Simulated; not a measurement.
A periodic model of liquid or glassy (it is in mid-quench) In9Ga9Zn9O38Si: The frame is taken from the quench, at a set temperature of 1667 K (mean kinetic temperature of the ramp that ends there 1746 K), run with the CHGNet potential and a short-range wall. O atoms were pushed apart under 1.9 Å during the dynamics, to hinder bonds among them. The volume is set by the preparation, not predicted. It is a model cell: composition and starting density were chosen by hand, and all elements were melted together. Levels lie close to the Fermi energy in this frame, and no moments were tried. The stretch lasted under a few ps.

```
Ga9In9Zn9O38Si
1.0
    9.42978     0.00000     0.00000
    0.00000     9.42978     0.00000
    0.00000     0.00000     9.42978
In Ga Zn O Si
9 9 9 38 1
Direct
  0.93425   0.13560   0.04819
  0.41282   0.13379   0.19197
  0.33922   0.83674   0.02320
  0.11289   0.54191   0.75553
  0.57152   0.20800   0.66223
  0.12352   0.29498   0.35647
  0.54024   0.85183   0.31884
  0.24811   0.22357   0.82230
  0.76384   0.48279   0.94311
  0.25133   0.59532   0.42830
  0.83362   0.41447   0.57525
  0.68182   0.90586   0.92915
  0.56561   0.55655   0.53628
  0.50272   0.52136   0.18003
  0.50077   0.81492   0.71123
  0.98061   0.70505   0.98865
  0.77594   0.26637   0.31362
  0.81349   0.77399   0.60532
  0.08496   0.88822   0.73080
  0.16714   0.86100   0.29543
  0.44590   0.53098   0.84923
  0.89777   0.97898   0.41745
  0.79506   0.80529   0.21258
  0.93901   0.61190   0.33533
  0.60990   0.25035   0.03148
  0.87060   0.12139   0.68372
  0.18886   0.47275   0.08822
  0.63243   0.74361   0.54715
  0.72032   0.97040   0.30602
  0.68508   0.45875   0.68424
  0.88652   0.64165   0.72628
  0.13138   0.52933   0.28836
  0.13522   0.74857   0.87644
  0.90451   0.77671   0.42452
  0.24296   0.44869   0.91221
  0.85019   0.91116   0.99421
  0.01820   0.75906   0.18156
  0.77724   0.46719   0.38527
  0.56364   0.46035   0.01371
  0.08674   0.09095   0.86292
  0.90887   0.94094   0.63654
  0.35842   0.91961   0.67144
  0.18148   0.05428   0.46051
  0.65053   0.67039   0.29403
  0.22028   0.00128   0.13594
  0.41551   0.62369   0.66812
  0.72533   0.19527   0.82889
  0.82563   0.30861   0.12829
  0.33638   0.78369   0.35954
  0.79179   0.66394   0.06740
  0.35891   0.20131   0.61303
  0.54209   0.75531   0.90708
  0.45701   0.24748   0.86177
  0.23488   0.26728   0.16384
  0.02525   0.35636   0.61896
  0.75633   0.21955   0.53532
  0.63415   0.96279   0.74167
  0.55811   0.27327   0.24611
  0.35964   0.63999   0.12145
  0.93932   0.13653   0.29068
  0.48549   0.03139   0.44496
  0.99044   0.49342   0.96416
  0.14937   0.69679   0.55898
  0.55286   0.97779   0.06886
  0.43528   0.49574   0.40448
  0.34286   0.04693   0.53382
```

Calculation: PBE, scalar-relativistic without spin-orbit coupling (plane waves to 420 eV, PAW). Sampling: the zone centre alone; Fermi-Dirac width 0.1 eV; no spin polarisation. One k-point is coarse where levels lie close to the Fermi energy, as here: forces can move by some tenths of an eV/Å on a denser mesh.

Task: What static pressure (without the ions' kinetic part) does the frame have on this sampling and cutoff?

Result: 2.84 GPa

Task: Which atoms bear the largest forces, and how large is the r.m.s. force component?

Result: O42 (5.86 eV/Å along [-0.72, 0.61, -0.33]), O35 (4.83 eV/Å along [0.44, -0.18, -0.88]), Ga14 (4.52 eV/Å along [0.12, 0.40, 0.91]), O36 (3.93 eV/Å along [0.89, 0.38, 0.26]), Ga12 (3.68 eV/Å along [-0.93, 0.09, -0.36]), Si66 (3.50 eV/Å along [-0.64, -0.62, 0.46]), Ga10 (3.29 eV/Å along [0.78, 0.62, 0.09]), Ga15 (3.10 eV/Å along [0.71, -0.70, -0.02]). The r.m.s. component is 1.26 eV/Å.
